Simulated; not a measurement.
# A computed series for KF: response to strain

The reference is KF in the rock salt structure (space group Fm-3m, No. 225; a = 5.4207 Å). Axes: x, y, z lie along the cube axes.

Strains are applied to the cell and any free atomic positions relax.

Method: PBE, without spin-orbit coupling.

```
uniaxial strain ε_zz (%)  band gap (eV)
------------------------  -------------
-3                                 6.08
-2.5                                  ?
-2                                 6.04
-1.5                               6.02
-1                                 6.00
-0.5                               5.98
0                                  5.96
```

**Question.** Fit E_g = E₀ + Dε (ε in %) to the rows shown and predict the withheld row.

**Answer.** Least squares on the printed values gives E₀ = 5.96 eV, D = -40.0 meV per % of strain (largest residual 0.00 eV); this predicts 6.06 eV, and the run gives 6.06 eV, in agreement.

Gaps are Kohn–Sham eigenvalue differences; semilocal functionals usually give less than the measured gap. No phonon test of stability was made.
